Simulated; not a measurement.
A 64-atom cell of O on the P site in zinc-blende GaP, charge 0, off equilibrium (a step of a relaxation). Level of theory: PBE, PAW (plane waves to 420 eV). 2×2×2 shifted k-points, spin-polarised from a moment of 1 μB. The relaxation began from the geometry relaxed at the charge before, with small random moves. Other starts of this defect can end lower.

```
64
Lattice="11.015 0.000 0.000 0.000 0.000 -11.015 0.000 11.015 0.000" Properties=species:S:1:pos:R:3 pbc="T T T"
Ga    -0.001     0.007    -0.011
Ga     0.139     2.872    -2.648
Ga     2.645     2.868    -0.110
Ga     2.760     0.008    -2.749
O      1.367     4.134    -1.413
P      1.377     1.418    -4.092
P      4.098     1.411    -1.375
P      4.091     4.136    -4.092
Ga     0.135     5.389    -0.135
Ga     0.001     8.251    -2.753
Ga     2.749     8.252    -0.004
Ga     2.659     5.397    -2.672
P      1.379     9.640    -1.378
P      1.376     6.844    -4.092
P      4.087     6.838    -1.379
P      4.126     9.640    -4.130
Ga    -0.008     0.017    -5.496
Ga     0.003     2.756    -8.273
Ga     2.748     2.752    -5.503
Ga     2.752     0.021    -8.282
P      1.376     4.132    -6.891
P      1.377     1.420    -9.678
P      4.125     1.383    -6.886
P      4.098     4.131    -9.679
Ga    -0.005     5.501    -5.510
Ga     0.004     8.247    -8.284
Ga     2.754     8.250    -5.496
Ga     2.756     5.508    -8.263
P      1.376     9.640    -6.884
P      1.375     6.847    -9.682
P      4.127     6.887    -6.885
P      4.124     9.640    -9.648
Ga     5.503     0.011     0.004
Ga     5.500     2.752    -2.739
Ga     8.271     2.767     0.005
Ga     8.284     0.028    -2.749
P      6.888     4.135    -1.375
P      6.888     1.389    -4.122
P      9.685     1.427    -1.382
P      9.677     4.132    -4.091
Ga     5.498     5.504     0.001
Ga     5.491     8.248    -2.757
Ga     8.281     8.247    -0.006
Ga     8.264     5.516    -2.751
P      6.888     9.640    -1.380
P      6.884     6.886    -4.129
P      9.675     6.848    -1.383
P      9.644     9.641    -4.127
Ga     5.509     0.006    -5.505
Ga     5.494     2.756    -8.273
Ga     8.284     2.762    -5.482
Ga     8.264     0.006    -8.267
P      6.884     4.132    -6.879
P      6.883     1.385    -9.643
P      9.640     1.386    -6.886
P      9.681     4.137    -9.678
Ga     5.495     5.514    -5.494
Ga     5.511     8.263    -8.267
Ga     8.266     8.265    -5.510
Ga     8.280     5.506    -8.279
P      6.886     9.640    -6.887
P      6.886     6.880    -9.647
P      9.644     6.881    -6.892
P      9.643     9.639    -9.647
```

### Question
Which atoms (counted from 1) feel the largest forces, and how much energy is released by the end of this relaxation?

### Answer

```json
[
 {"atom": "Ga12", "Fx": "-0.15", "Fy": "0.02", "Fz": "0.17", "size (eV/Å)": "0.23"},
 {"atom": "P8", "Fx": "0.12", "Fy": "-0.16", "Fz": "-0.10", "size (eV/Å)": "0.22"},
 {"atom": "Ga2", "Fx": "-0.10", "Fy": "0.09", "Fz": "0.07", "size (eV/Å)": "0.15"}
]
```
Relaxation lowers the energy by 0.017 eV.
